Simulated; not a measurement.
**KF: response to strain**

Start from KF in the rock salt structure (space group Fm-3m, No. 225; a = 5.421 Å). Axes: x, y, z lie along the cube axes.

Strains are applied to the cell and any free atomic positions relax; under biaxial strain the out-of-plane vector relaxes too.

Computed with PBE (PAW; 420 eV plane waves; no SOC).

Notes on the quantities. energy relative to the base: free energy F.

| biaxial strain, plane normal [111], relaxed out of plane (%) | energy relative to the base (meV/atom) |
|---|---|
| -2.5 | 4.1 |
| -2.08 | 2.8 |
| -1.67 | 1.8 |
| -1.25 | 1.0 |
| -0.83 | 0.4 |
| -0.42 | ? |
| 0 | 0.0 |

### Question
Fit ΔE = Aε² + Bε³ (ε in %) to the rows shown and predict the withheld row.

### Answer
Least squares on the printed values gives A = 0.611 and B = -0.018 meV/atom (largest residual 0.0 meV/atom); this predicts 0.1 meV/atom, and the run gives 0.1 meV/atom, in agreement.

Whether these cells are dynamically stable was not tested.
